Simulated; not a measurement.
Fluorite HgF₂, treated with LDA (PAW).

Numerical settings: plane-wave cutoff 520 eV, 10×10×10 k mesh, Fermi–Dirac smearing 0.01 eV, scalar-relativistic PAW data made under PBE.

Cell (measured lattice):

HgF$_{2}$ has the cubic space group Fm-3m (No. 225), the fluorite structure, Pearson symbol cF12. Lattice parameters: a = b = c = 5.540 Å, α = β = γ = 90.00°. Hg on 4a is surrounded by 8 F at 2.399 Å (cubic). F on 8c is surrounded by 4 Hg at 2.399 Å (tetrahedral). (Neighbours: up to the widest gap in distance over summed covalent radii, below 1.35, at either atom; cation-cation and far metal-metal contacts left out.)
(The calculation used a cell of 3 atoms; values per cell refer to that cell.)

What does this level give for the band gap?


- band gap = 0.69 eV

Note: cell and atoms aren't relaxed at this level (pressure -5.0 GPa).

Spin–orbit coupling is not included.

The computed numbers hold no vibrational or temperature effects.

The program is a quantum-chemistry and plane-wave code.
